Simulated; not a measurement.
Take BiOF (space group P4/nmm, No. 129; a = 3.7367 Å, c = 6.1627 Å) as the base. Axes: x, y, z lie along a, b, c of the conventional cell.

Perturbation: uniaxial stress, 2 GPa tension along x, with the cell and atoms free to relax against it.

Levels (PAW): PBEsol (420 eV, no spin-orbit coupling); PBEsol+SOC (420 eV, noncollinear with spin-orbit coupling).

The geometry is relaxed with PBEsol.

| Property | Value |
|---|---|
| PBEsol electron mass | 0.41 mₑ along x, 0.39 mₑ along y, 0.83 mₑ along z (at Z) |
| PBEsol pressure | -0.67 GPa |
| PBEsol lowest conduction level above the VBM at special points | Z 3.04 eV; Γ 3.65 eV; U 3.94 eV; T 4.04 eV |

Question: Predict the electron mass, pressure and lowest conduction level above the VBM at special points from PBEsol+SOC.

Answer: The electron mass changes from 0.41 mₑ along x, 0.39 mₑ along y, 0.83 mₑ along z (at Z) to 0.53 mₑ along x, 0.50 mₑ along y, 0.85 mₑ along z (at Z); the pressure increases by 0.362 GPa (-0.67 GPa → -0.30 GPa); the lowest conduction level above the VBM at special points goes from Z 3.04 eV; Γ 3.65 eV; U 3.94 eV; T 4.04 eV to Z 2.62 eV; Γ 3.35 eV; U 3.57 eV; T 3.63 eV.

Single points use the geometry relaxed with PBEsol. Differences between runs with and without spin-orbit coupling are approximate. Spin-orbit coupling, missing from the scalar runs, can matter with Bi. The levels and masses belong to the bands next to the band gap. Load acts through the strain it causes; cell and atoms are relaxed under it. Masses are band curvatures over ±0.01 Å⁻¹ around the edge. Stability under load was not tested beyond the relaxation. k-point labels follow each cell's own Brillouin zone.
